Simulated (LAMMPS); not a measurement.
Simulation of a melt made from ZnSe (zinc blende) with 50 % of Se sites S, 4096 atoms, at 2660 K and 0 GPa, brought to that temperature within a few picoseconds.

Computed with classical MD, pair style sw, file CdTeZnSeHgS0.sw, run in LAMMPS.

### Question
Give the state found, the self-diffusion coefficient of Zn (not corrected for cell size), the coordination number of Se by Zn as this potential yields it.

### Answer
state found: liquid; self-diffusion coefficient of Zn (not corrected for cell size): (1.97 ± 0.04) × 10^-4 cm²/s; coordination number of Se by Zn: 3.61 (counted to 3.42 Å).

Caution: a run this short can hold a crystal over, or a liquid under, the potential's own melting point, which these runs don't give. Caution: the real material is a solid solution, which in general melts over a range of temperature, and it sublimes when heated in the open, so it is melted under pressure.
